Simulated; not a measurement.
```yaml
crystal:
  lattice:
    - [3.05766, 0.00000, 0.00000]
    - [-1.52883, 2.64801, 0.00000]
    - [0.00000, 0.00000, 14.98769]
  atoms:
    - { symbol: Li, position: [0.00000, 0.00000, 0.00000] }
    - { symbol: Li, position: [0.66667, 0.33333, 0.16664] }
    - { symbol: Li, position: [0.33333, 0.66667, 0.33327] }
    - { symbol: Li, position: [0.66667, 0.33333, 0.50000] }
    - { symbol: Li, position: [0.33333, 0.66667, 0.66673] }
    - { symbol: Li, position: [0.66667, 0.33333, 0.83336] }
```

The numbers are results of PBE (plane waves to 420 eV, PAW), not measurements. Scalar-relativistic, without spin–orbit coupling. Its k-point mesh 27×27×8, Fermi–Dirac width 0.1 eV.

Which polytype is this, and how does it compare with the cubic form?

Li 6H (hchhhc), stacking ACBCBC, hexagonality 67 %, space group P-6m2 (a stacking that need not occur in nature); 0 meV/atom against 3C, layer spacing over a = 0.8169 (ideal 0.8165).
